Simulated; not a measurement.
The reference is PtSe$_{2}$ in the CdI2 type structure (space group P-3m1, No. 164; a = 3.735 Å, c = 5.207 Å; layered, stacked along the Cartesian z axis; relaxed with 0.1 eV smearing). Axes: x lies along a and z along c of the hexagonal cell.

All numbers come from r2SCAN+rVV10 (plane waves to 500 eV, PAW, spin-orbit coupling left out).

Strains are applied to the cell and any free atomic positions relax; under biaxial strain the out-of-plane vector relaxes too.

One change was made to it. Results:

```json
[
 {"quantity": "band gap", "base": "zero", "after": "zero"},
 {"quantity": "pressure (mean of the normal stresses, compression positive)", "base": "0.0 GPa", "after": "3.5 GPa"}
]
```

### Question
Which of these changes matches the shifts?
A. biaxial strain −0.74 %, plane normal [001], relaxed out of plane
B. biaxial strain +0.55 %, plane normal [001], relaxed out of plane
C. isotropic strain −1.47 %
D. isotropic strain +1.21 %
E. uniaxial strain ε_zz = −0.77 %

### Answer
C, isotropic strain −1.47 %. For comparison, the pressure in the other runs: uniaxial strain ε_zz = −0.77 % gives 0.2 GPa; isotropic strain +1.21 % gives -2.3 GPa; biaxial strain +0.55 %, plane normal [001], relaxed out of plane gives -0.6 GPa; biaxial strain −0.74 %, plane normal [001], relaxed out of plane gives 0.8 GPa.

Spin-orbit coupling, missing from the scalar runs, can matter with Pt. No phonon test of stability was made. The final runs are not spin-polarised. The zero gap fits bulk PtSe2, which is a semimetal.

The program is a quantum-chemistry and plane-wave code.
